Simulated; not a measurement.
Input and output of a zone-centre phonon calculation for Sb2Os (Pnnm, 6 atoms in the cell).

Computed with LDA (PW92), default PAW files made with PBE (plane waves).

```yaml
crystal:
  lattice:
    - [5.94749, 0.00000, 0.00000]
    - [0.00000, 6.70333, 0.00000]
    - [0.00000, 0.00000, 3.23339]
  atoms:
    - { symbol: Sb, position: [0.31814, 0.85850, 0.50000] }
    - { symbol: Sb, position: [0.68186, 0.14150, 0.50000] }
    - { symbol: Sb, position: [0.81814, 0.64150, 0.00000] }
    - { symbol: Sb, position: [0.18186, 0.35850, 0.00000] }
    - { symbol: Os, position: [0.50000, 0.50000, 0.50000] }
    - { symbol: Os, position: [0.00000, 0.00000, 0.00000] }
```

Reference input (self-consistent single point, DFT, LDA (PW92), plane waves, default PAW files made with PBE): basis.ecutwfc = 30.9 Ry; kpoints.mp_grid.grid = 3 3 7; hamiltonian.xc = lda; hamiltonian.pseudopotentials = {kind: paw} (the program's default PAW files); scf.occupations.method = fermi_dirac; scf.occupations.width = 0.0037 Ry. This run's input differs from it in these lines:

Input:
```diff
@@ -21,7 +21,8 @@
 scf:
-  occupations: { method: fermi_dirac, width: 0.0037 Ry }
-output:
-  forces: true
-  eigenvalues: true
-  stress: true
+  occupations: { method: fixed }
+  convergence: { dr2_threshold: 1.0e-03 eV }
+phonons:
+  method: dfpt
+  dielectric: true
+  rigid_motions: translations
```

Output (repeated stretches shortened):

```
SCF iter   1: F=—  HF=-47580.352287 eV  |F-HF|=—  |Δ(HF+E_count)|=         —  Δρ=7.68e-3  dr2=2.96e-2  ethr=1.77e-3  ⟨swp⟩=5.0  Hψ=5644  notcnv=0  defer=252
all-band conjugate gradients solve this SCF's bands
preconditioner: auto → Resta (q_TF=auto, 2.579 Å⁻¹)
SCF iter   2: F=—  HF=-47580.343624 eV  |F-HF|=—  |Δ(HF+E_count)|=   8.66e-3  Δρ=3.58e-3  dr2=6.79e-3  ethr=3.21e-5  ⟨swp⟩=3.0  Hψ=3359  notcnv=0  defer=256
   [... lines left out ...]
SCF iter   4: F=—  HF=-47580.341273 eV  |F-HF|=—  |Δ(HF+E_count)|=   2.93e-5  Δρ=2.26e-4  dr2=1.34e-4  ethr=2.06e-7  ⟨swp⟩=2.0  Hψ=2271  notcnv=0  defer=255
iter 5 did not close the SCF: its close was put off for the readings that it lacked (scf_convergence_deferred on its scf_iter line)
SCF iter   5: F=-47580.341248 eV  HF=-47580.341252 eV  |F-HF|=3.76e-6  |Δ(HF+E_count)|=   2.14e-5  Δρ=4.61e-5  dr2=4.19e-6  ethr=1.46e-7  ⟨swp⟩=2.0  Hψ=2104  notcnv=0  defer=255
SCF iter   6: F=-47580.341251 eV  HF=-47580.341251 eV  |F-HF|=9.12e-8  |Δ(HF+E_count)|=   1.05e-6  Δρ=1.16e-5  dr2=1.96e-7  ethr=4.55e-9  ⟨swp⟩=14.9  Hψ=14260  notcnv=0
SCF 1 converged in 6 iterations: F = -47580.341251 eV  dr2 = 1.96e-7
DFPT response loops at Γ: preconditioner auto → Resta (q_TF=auto, 2.579 Å⁻¹)  ε∞=11.2 (no band partly filled) …
── the response to a field inside a basis, on 6×6×10 k-points: an SCF that follows is theirs, and a resumed run solves both again ──
Crystal: 6 atoms, lattice volume = 128.909 Å³
Bands: 47, of which v1, the nominal top of the filled ones, is band 46 counted from 1 (45 counted from 0)
k-points: 45 of 360
Initial density: handed on by an earlier stage of this run
Initial wavefunctions: pseudopotential atomic-orbital guess (no wavefunctions were taken with the density)
Eigensolver: Dense (45 Hₖ)
   [... lines left out ...]
WARN: field response: ε∞ stands inside a basis, on 6×6×10 points …
Free energy (F): -47580.341251 eV
Fermi energy:    14.346551 eV
   [... lines left out ...]
         94.46      1             0.0000
        108.52      1             0.0000
        114.36      1             0.0000
   [... 12 lines left out ...]
  optical modes at Γ + LO–TO along q̂ = [0.0000, 0.0000, 1.0000]:
      ω (cm⁻¹)  modes    IR ((D/Å)²/amu)
         94.46      1             0.0000
        108.26      1             3.3474
        108.52      1             0.0000
   [... 12 lines left out ...]
```

The run's two SCFs took 11 iterations in all.  The full log also holds: “iter 5 did not close the SCF: its close was put off for the readings that it lacked (scf_convergence_deferred on its scf_iter line)”.

Summary of the result:
| Quantity | Value |
|---|---|
| Free energy E − TS (on the zero of these files) | -47580.3413 eV |
| Top of the valence band (on the code's own zero) | 14.35 eV |
| Gap on the k-point mesh | 0.48 eV |
| Zone-centre frequencies (cm⁻¹; negative means imaginary) | 0, 0, 0, 94, 108, 109, 114, 117, 139, 147, 152, 157, 175, 188, 198, 202, 211, 226 |
| ε∞ from the field response on 6×6×10 k-points (the input's mesh is 3×3×7), which may still be unconverged at this small gap (xx, yy, zz) | 21.4, 27.8, 18.0 |
| Born charges from the same field response (mean of the diagonal, e) | Sb 3.43, Sb 3.43, Sb 3.43, Sb 3.43, Os -6.85, Os -6.85 |

The starting cell comes from a database of computed structures (which also holds hypothetical and non-ambient phases and stackings), without a prior relaxation at this level. Its lattice was rescaled by up to half a per cent. Spin-orbit coupling is off. The frequencies listed for the zone centre hold no LO-TO term.

Cost on one core of a shared machine: roughly 5 min.
